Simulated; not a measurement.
**MoN: response to strain**

The reference is MoN in the rock salt structure (space group Fm-3m, No. 225; a model cell, its experimental status unchecked; relaxed with 0.1 eV smearing).

```
CELL_PARAMETERS angstrom
      0.00000     2.16850     2.16850
      2.16850     0.00000     2.16850
      2.16850     2.16850     0.00000
ATOMIC_POSITIONS crystal
  N  0.00000 0.00000 0.00000
  Mo 0.50000 0.50000 0.50000
```

Cartesian axes are those of the cell as printed.

Strains are applied to the cell and any free atomic positions relax; under biaxial strain the out-of-plane vector relaxes too.

Levels (PAW): PBE (420 eV, without spin-orbit coupling); PBEsol (420 eV, no spin-orbit coupling).

The base cell above is that of PBE; each level relaxes its own structures.

Notes on the quantities. pressure: mean of the normal stresses, compression positive.

```tsv
case	pressure, PBE	pressure, PBEsol
biaxial strain −3.13 %, plane normal [001], relaxed out of plane	15.4 GPa	17.7 GPa
biaxial strain −1.23 %, plane normal [001], relaxed out of plane	5.5 GPa	6.3 GPa
biaxial strain +1.24 %, plane normal [001], relaxed out of plane	-4.8 GPa	-5.5 GPa
biaxial strain +1.28 %, plane normal [001], relaxed out of plane	-4.9 GPa	-5.6 GPa
biaxial strain +1.29 %, plane normal [001], relaxed out of plane	-4.9 GPa	-5.7 GPa
biaxial strain +1.24 %, plane normal [110], relaxed out of plane	-0.9 GPa	-1.3 GPa
biaxial strain +3.75 %, plane normal [110], relaxed out of plane	-3.0 GPa	-3.6 GPa
strain tensor (xx, yy, zz, yz, xz, xy) = (−1.46, +2.29, −1.44, +0.08, +0.22, −0.80) %	3.2 GPa	3.5 GPa
strain tensor (xx, yy, zz, yz, xz, xy) = (+0.81, +1.73, −0.17, +0.59, +0.02, +1.48) %	-7.0 GPa	-7.7 GPa
strain tensor (xx, yy, zz, yz, xz, xy) = (−1.10, −2.93, +1.26, −1.16, −0.54, +1.62) %	11.0 GPa	12.1 GPa
```

The two levels differ by at most about 2.3 GPa. Near ties aside, they put the cases in the same order.

A biaxial case was relaxed in a doubled cell and then solved in the primitive one. No phonon test of stability was made. The final runs are not spin-polarised. An odd electron count without spin: MoN.
